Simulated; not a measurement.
For antifluorite Na2Te, PBE-D3(BJ) (plane waves, PAW) gives:

| Property | Value |
|---|---|
| lattice constant a | 7.175 Å |
| cohesive energy | 2.71 eV/atom |

Question: What does r²SCAN+rVV10 (plane waves, PAW) give for the same quantities?

Answer: 
- lattice constant a: 7.239 Å (increases by 0.9 %)
- cohesive energy: 2.69 eV/atom (hardly moves)

Changes are worked out from the printed values.

Unless a cell is named, each level is at its own relaxed cell (PBE-D3(BJ) 30.79, r²SCAN+rVV10 31.62 Å³/atom).

Levels without +SOC leave out spin–orbit coupling, which shifts energies and cells of such heavy elements.

The program's density-functional and Hartree–Fock values are scalar-relativistic unless marked +SOC, with PAW data made under PBE.
